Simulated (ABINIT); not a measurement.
Checking a run of ABINIT on Ti₂Ga (P1, 6 atoms in the cell). The aim is a self-consistent single point with DFT, PBEsol, plane waves, PAW (JTH v2.0 PBE PAW, files made for PBE).

This input was run:

```
# Ti2Ga, JTH v2.0 LDA PAW
pp_dirpath "./"
pseudos "Ti.LDA_PW-JTH.xml, Ga.LDA_PW-JTH.xml"
acell 4.5100000000 4.5100003715 5.5000000000 Angstrom
rprim
         1.0000000000    0.0000000000    0.0000000000
        -0.4999999588    0.8660254276    0.0000000000
         0.0000000000    0.0000000000    1.0000000000
natom 6
ntypat 2
znucl 22 31
typat 1 1 1 1 2 2
xcart
         0.0182136350    2.6078820617    4.1431225000
         2.2350996250    1.2743098688    1.3667335000
        -0.0056059300    0.0159199389    5.4883180000
         4.4973855300    0.0139748630    2.7624465000
         0.0039169350    2.6108035814    1.3857250000
         2.2709924600    1.2886635920    4.1036545000
      Angstrom
ecut 30
pawecutdg 60
ixc -116133
occopt 7
tsmear 0.00499791
nband 47
kptopt 1
ngkpt 4 4 3
nshiftk 1
shiftk 0.5 0.5 0.5
nstep 80
toldfe 1.0e-09
prtwf 0
prtden 0
enunit 2
```

Output, abridged:

```
 Symmetries : space group P1 (#  1); Bravais aP (primitive triclinic)

 -outvars: echo values of preprocessed input variables --------
            acell      8.5226648593E+00  8.5226655613E+00  1.0393493731E+01 Bohr
             ecut      3.00000000E+01 Hartree
           enunit           2
   [... lines left out ...]
                       6.6851499999E-01  3.2993800000E-01  7.4611900000E-01
            znucl       22.00000   31.00000

== DATASET  1 ==================================================================

 Real(R)+Recip(G) space primitive vectors, cartesian coordinates (Bohr,Bohr^-1):
 R(1)=  8.5226649  0.0000000  0.0000000  G(1)=  0.1173342  0.0677429  0.0000000
 R(2)= -4.2613324  7.3808451  0.0000000  G(2)=  0.0000000  0.1354858  0.0000000
 R(3)=  0.0000000  0.0000000 10.3934937  G(3)=  0.0000000  0.0000000  0.0962140
 Unit cell volume ucvol=  6.5379720E+02 bohr^3
 Angles (23,13,12)=  9.00000000E+01  9.00000000E+01  1.19999997E+02 degrees

 Coarse grid specifications (used for wave-functions):

 getcut: wavevector=  0.0000  0.0000  0.0000  ngfft=  45  45  54
         ecut(hartree)=     30.000   => boxcut(ratio)=   2.09388

 Fine grid specifications (used for densities):

 getcut: wavevector=  0.0000  0.0000  0.0000  ngfft=  60  60  75
         ecut(hartree)=     60.000   => boxcut(ratio)=   2.01899

   1.06442667E+04                                ecore*ucvol(ha*bohr**3)

_setup2: Arith. and geom. avg. npw (full set) are    5129.167    5129.147
--- !BeginCycle
solver: {iscf: 17, nstep: 80, nline: 4, wfoptalg: 10, }
tolerances: {toldfe: 1.00E-09, }
...

     iter   Etot(hartree)      deltaE(h)  residm     nres2
 ETOT  1  -380.13758598274    -3.801E+02 1.470E+01 4.318E+01
 ETOT  2  -393.25994192671    -1.312E+01 4.802E-01 1.792E+02
 ETOT  3  -392.94334240263     3.166E-01 1.808E-01 5.466E+01
 ETOT  4  -392.85255888370     9.078E-02 1.667E-01 4.712E+01
 ETOT  5  -392.81292848638     3.963E-02 4.248E-02 7.742E+00
   [... 10 lines left out ...]
 ETOT 16  -392.81195718126    -3.213E-09 3.535E-04 5.667E-07
 ETOT 17  -392.81195718259    -1.330E-09 6.813E-04 3.298E-07
 ETOT 18  -392.81195718241     1.887E-10 1.400E-04 3.484E-08
 ETOT 19  -392.81195718239     1.199E-11 1.963E-04 4.931E-09
 At SCF step   19, etot is converged :
  for the second time, diff in etot=  1.199E-11 < toldfe=  1.000E-09

 Cartesian components of stress tensor (hartree/bohr^3)
  sigma(1 1)=  1.43481111E-04  sigma(3 2)=  9.97481384E-08
  sigma(2 2)=  1.02705694E-04  sigma(3 1)= -3.41555737E-07
  sigma(3 3)=  1.51452920E-04  sigma(2 1)=  1.06880425E-05

 ----iterations are completed or convergence reached----

 reduced coordinates (array xred) for    6 atoms
       0.337887999970      0.667698999959      0.753295000000
       0.658718999984      0.326262999977      0.248497000000
       0.000795000000      0.004076000000      0.997876000000
       0.998992000006      0.003578000013      0.502263000000
       0.335091999970      0.668446999959      0.251950000000
   [... lines left out ...]
 Fermi (or HOMO) energy (hartree) =   0.28496   Average Vxc (hartree)=  -0.41075
 Fermi (or HOMO) energy (eV) =   7.75409   Average Vxc (eV)= -11.17705
   [... lines left out ...]
total_energy        : -3.92811959488664E+02
total_energy_eV     : -1.06889570144448E+04
...

-Cartesian components of stress tensor (GPa)         [Pressure= -3.8997E+00 GPa]
- sigma(1 1)=  4.22135932E+00  sigma(3 2)=  2.93469106E-03
- sigma(2 2)=  3.02170533E+00  sigma(3 1)= -1.00489150E-02
- sigma(3 3)=  4.45589799E+00  sigma(2 1)=  3.14453015E-01

 Calculation completed.
```

Question: Can these results be used? Check the input.

Answer: The run is not sound. The fault is LDA potentials in a PBEsol run that was meant to use PBE ones. A pseudopotential or PAW dataset holds the core screening of the functional that it was made with. Best are potentials made for the functional of the run. The fix below takes the PBE files named in the aim, which aren't made for PBEsol either but, like it, belong to the GGA family. The run converged in 19 iterations, and against the sound input the pressure hardly changes (-3.88 to -3.90 GPa) and the largest force stays at 0.375 eV/Å.

An input that runs soundly differs in these lines (not the only fix; some lines may just follow from the change or write a value another way):
```diff
-# Ti2Ga, JTH v2.0 LDA PAW
+# Ti2Ga, JTH v2.0 PBE PAW
-pseudos "Ti.LDA_PW-JTH.xml, Ga.LDA_PW-JTH.xml"
+pseudos "Ti.GGA_PBE-JTH.xml, Ga.GGA_PBE-JTH.xml"
```

With that input, the run converged in 19 iterations: free energy E − TS -10682.86 eV; Fermi level (on the code's own zero) 7.52 eV; pressure -3.88 GPa; largest force (vector length) 0.375 eV/Å (DFT, PBEsol, plane waves, PAW (JTH v2.0 PBE PAW, files made for PBE)).

On the sound input: the starting cell comes from a database of published, mostly measured structures (it also holds non-ambient and calculated ones), without a prior relaxation at this level. Its atoms were displaced at random from the sites of space group no. 194. Spin polarisation is off. The potentials were made for another functional than the one used. With a pressure of about -4 GPa the cell is away from its equilibrium volume at this level. Without a gap this mesh is coarse (it stands for a supercell whose shortest vector is 16 Å).

These are the values that this program gave, and no reference: the one-centre exchange-correlation terms come from a truncated expansion.
